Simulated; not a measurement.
**Mg2Si under a change: isotropic strain −0.74 %**

The parent structure is Mg₂Si (space group Fm-3m, No. 225; a = 6.3397 Å).

Modification: an isotropic linear strain of −0.74 %, atoms relaxed at fixed cell.

All numbers come from r2SCAN (PAW, without spin-orbit coupling), earlier PAW set. k-mesh 9×9×9 (Γ-centred); smearing 0.05 eV (Fermi–Dirac).

The volume per atom shrinks by 0.468 Å³ to 20.77 Å³ and the space group stays Fm-3m (No. 225). The shortest interatomic distance shrinks by 0.020 Å, from 2.745 Å to 2.725 Å and the energy rises by 2.0 meV/atom. The pressure goes from zero to 1.36 GPa and the band gap decreases by 0.025 eV to 0.42 eV. The gap character stays indirect, Γ → X and the smallest direct gap remains 2.49 eV. The mean gap deformation potential ΔEg/Δln V is +1.1 eV and the width of the top valence band increases by 0.05 eV, from 2.74 eV to 2.79 eV. The electron mass remains 0.56 mₑ along k, 0.19 mₑ across (at X) and the hole mass (degenerate bands, along [100]) changes from 0.17, 0.34, 0.34 mₑ (at Γ) to 0.18, 0.34, 0.34 mₑ (at Γ). The valley order (the lowest conduction-band minima on the path, energy above the VBM, named in the base's zone) becomes X along ⟨100⟩ 0.42 eV; L along ⟨111⟩ 1.85 eV (base: X along ⟨100⟩ 0.45 eV; L along ⟨111⟩ 1.76 eV).

Final structure:

```xyz
3
Lattice="0.0000 3.1464 3.1464 3.1464 0.0000 3.1464 3.1464 3.1464 0.0000" Properties=species:S:1:pos:R:3 pbc="T T T"
Si     0.0000     0.0000     0.0000
Mg     1.5732     1.5732     1.5732
Mg     4.7196     4.7196     4.7196
```

Masses are band curvatures over ±0.01 Å⁻¹ around the edge. Along k means along the line from Γ to the band edge. No phonon test of stability was made.
